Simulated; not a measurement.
# A computed series for YOF: carrier doping

Take YOF (space group P4/nmm, No. 129; a = 3.8109 Å, c = 5.4213 Å; a cell from a computed database, its experimental status unchecked) as the base.

Carriers are added at fixed cell with a uniform background, and the atoms are relaxed at each doping, so the gaps include the shift of the atoms. All runs are without spin polarisation, so magnetism of the holes was not tested; the Fermi–Dirac width is that of 300 K.

Level of theory: PBEsol (PAW; 420 eV plane waves; spin-orbit coupling left out).

Notes on the quantities. Fermi level from band edge: Fermi level relative to the doped band's edge (positive inside the band; to 0.05 eV).

```csv
case,Fermi level from band edge,gap between the host's bands,gap character
undoped,–,5.03 eV,"indirect, A–Z (53 % along) → Γ"
electrons 2.0×10^21 cm⁻³,+0.30 eV,4.94 eV,"indirect, A–Z (53 % along) → Γ"
electrons 3.0×10^21 cm⁻³,+0.35 eV,4.91 eV,"indirect, A–Z (53 % along) → Γ"
electrons 5.0×10^21 cm⁻³,+0.45 eV,4.84 eV,"indirect, A–Z (53 % along) → Γ"
electrons 1.0×10^22 cm⁻³,+0.65 eV,4.70 eV,"indirect, A–Z (53 % along) → Γ"
holes 2.0×10^21 cm⁻³,+0.05 eV,5.20 eV,"indirect, A–Z (53 % along) → Γ"
holes 3.0×10^21 cm⁻³,+0.10 eV,5.28 eV,"indirect, A–Z (53 % along) → Γ"
holes 5.0×10^21 cm⁻³,+0.10 eV,5.41 eV,"indirect, A–Z (53 % along) → M"
holes 1.0×10^22 cm⁻³,+0.15 eV,5.63 eV,"indirect, A–Z (53 % along) → M"
```

Charged cell with a jellium background: band edges are those of the host's band count, energies are not comparable with the neutral cell, and many-body gap narrowing is missing. Stability against distortions was not tested.
